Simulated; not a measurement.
## Worked sum: surface energy of the Os(1 0 -1 0) slab, the mean of its two faces

Consider the surface energy of the Os(1 0 -1 0) slab, the mean of its two faces. Reaction: 18 Os (hcp) → cell A.

A: a slab of Os (hcp, P6₃/mmc) cut along (1 0 -1 0), 18 atoms, rectangular cell of 2.75 × 4.35 Å (12.0 Å²), symmetry Pmmn within 0.02 Å, 19.6 Å thick under 16 Å of vacuum, in-plane vectors held at the crystal's; planes from bottom to top: Os × 18; all atoms within 0.5 Å of the crystal's sites, in a cell too small to show a reconstruction; spin state with PBE: run without spin.

Method: PAW, neutral cells at 0 K with nuclei at rest, on structures from PBE. The program runs with its PAW set soft_1. Other levels take these structures. The lattices are those relaxed with PBE, so at other levels the solids can be strained, which adds to the spread. A dispersion term (D3(BJ), or D4 for r2SCAN) was computed beside these levels and is taken off wherever the name lacks it. Space groups of crystals are read within 0.01 Å. The runs are scalar-relativistic, without spin-orbit coupling.

Total energies of the cells in eV, at zero smearing width. They compare only within one column; the weights balance every element.

```
cell                  atoms  weight         r2SCAN     PBE+D3(BJ)
--------------------  -----  ------  -------------  -------------
A: Os(1 0 -1 0) slab     18      +1  -205173.12487  -204951.62063
Os (hcp)                  2      −9   -22797.63054   -22773.12269
```

r2SCAN: (-205173.12487) − 9 × (-22797.63054) = 5.5499 eV; dividing by 2 × 11.974 Å² and converting at 16.022 J/m² per eV/Å² gives 3.71 J/m².

PBE+D3(BJ): (-204951.62063) − 9 × (-22773.12269) = 6.4836 eV; dividing by 2 × 11.974 Å² and converting at 16.022 J/m² per eV/Å² gives 4.34 J/m².
